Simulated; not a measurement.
Take Rh in the fcc (Cu type) structure (space group Fm-3m, No. 225) as the base.

```xyz
1
Lattice="0.0000 1.9000 1.9000 1.9000 0.0000 1.9000 1.9000 1.9000 0.0000" Properties=species:S:1:pos:R:3 pbc="T T T"
Rh     0.0000     0.0000     0.0000
```

Cartesian axes are those of the cell as printed.

Calculations: r2SCAN (PAW; 500 eV plane waves; scalar-relativistic without spin-orbit coupling).

Base values:

```
Property                         Value
-----------------------------  -------
Shortest interatomic distance  2.687 Å
```

Modification: biaxial strain −0.82 %, plane normal [110], relaxed out of plane (Cartesian); in-plane vectors clamped, the third vector and the atoms free.

Problem. How does this affect the energy relative to the base?

Solution. The energy goes up by 3.4 meV/atom.

Problem. What happens to the shortest interatomic distance?

Solution. The shortest interatomic distance drops by 0.022 Å, from 2.687 Å to 2.665 Å.

Without a gap, meshes like the base's 21×21×21 leave anisotropic stresses uncertain by several tenths of a GPa, and small strain energies with them. No phonon test of stability was made. The final runs are not spin-polarised.
